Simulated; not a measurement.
The slab is alpha-Al2O3(0001), fully hydroxylated, (sqrt3 x sqrt3)R30 cell, 3 oxygen layers, lowest OH layer fixed; cell 8.3 x 8.3 Å at 120°; about 4 Å thick over the host's atoms, 18 atoms held. These are PBE-D3(BJ) (plane waves to 420 eV, PAW) values and carry that method's errors. k mesh 1 x 1 x 1. The slab states were run without spin polarisation. Slab thickness, cell and mesh are as stated and are not converged limits. All energies are electronic energies at 0 K, without vibrations. Each state was relaxed from one prepared geometry.

One H2O a cell is brought to the surface left by an earlier step (BCl3 exchanges a ligand with a surface O-H group and HCl forms), after HCl has left. Relaxed result near the molecule:

| atom | x (Å) | y (Å) | z (Å) |
|---|---|---|---|
| O(0) | -6.399 | 5.449 | 6.166 |
| O(1) | -1.698 | 2.815 | 6.151 |
| O(2) | -3.960 | 6.972 | 6.179 |
| O(3) | -3.926 | 4.301 | 6.432 |
| O(4) | -6.279 | 8.327 | 6.174 |
| O(5) | -1.573 | 8.308 | 6.159 |
| O(6) | -1.606 | 5.428 | 6.165 |
| O(7) | -4.010 | 9.537 | 6.163 |
| O(8) | -6.468 | 2.813 | 6.088 |
| Al(10) | -4.802 | 5.463 | 5.285 |
| Al(14) | -4.817 | 8.333 | 4.926 |
| H(48) | -6.321 | 5.184 | 7.097 |
| H(50) | -2.963 | 6.982 | 6.111 |
| H(52) | -5.921 | 8.610 | 7.029 |
| H(54) | -1.608 | 5.048 | 7.070 |
| H(55) | -4.471 | 2.112 | 6.249 |
| H(56) | -6.276 | 2.945 | 7.043 |
| B(a0) | -3.954 | 4.448 | 7.835 |
| Cl(a1) | -2.355 | 4.089 | 8.803 |
| Cl(a2) | -5.286 | 3.267 | 8.725 |
| O(b0) | -4.400 | 5.805 | 8.241 |
| H(b1) | -4.152 | 6.723 | 7.188 |
| H(b2) | -4.223 | 5.972 | 9.180 |

What is the energy change on arrival against the free H2O and the slab before, and how much of it is dispersion?

-0.75 eV (negative: bound); the D3 term gives -0.25 eV of it. Bonds to the surface: O(2)-H(b1) 1.06 Å, B(a0)-O(b0) 1.48 Å. A bond of the molecule or of the site has already stretched, broken or formed on arrival.
